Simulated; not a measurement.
Terminations of the (111) face of rock-salt HfN against the chemical potential of N. Δμ(N) runs from -3.31 eV (Hf-rich) to 0 (N-rich), a span set by the bulk's formation energy; reservoirs: hcp Hf, ½ N2(g). Values are surface energies in J/m², without vibrational terms. Labels give the top and bottom planes; other terminations than these are not in the comparison.

All values below come from PBE (plane waves to 420 eV, PAW).

```json
[
 {"Δμ(N) (eV)": "-3.31", "N / N (excess 1 N)": "3.09", "Hf / Hf (excess 1 Hf)": "1.97"},
 {"Δμ(N) (eV)": "-2.65", "N / N (excess 1 N)": "2.50", "Hf / Hf (excess 1 Hf)": "2.57"},
 {"Δμ(N) (eV)": "-1.99", "N / N (excess 1 N)": "1.91", "Hf / Hf (excess 1 Hf)": "3.16"},
 {"Δμ(N) (eV)": "-1.33", "N / N (excess 1 N)": "1.31", "Hf / Hf (excess 1 Hf)": "3.75"},
 {"Δμ(N) (eV)": "-0.66", "N / N (excess 1 N)": "0.72", "Hf / Hf (excess 1 Hf)": "4.35"},
 {"Δμ(N) (eV)": "0.00", "N / N (excess 1 N)": "0.13", "Hf / Hf (excess 1 Hf)": "4.94"}
]
```
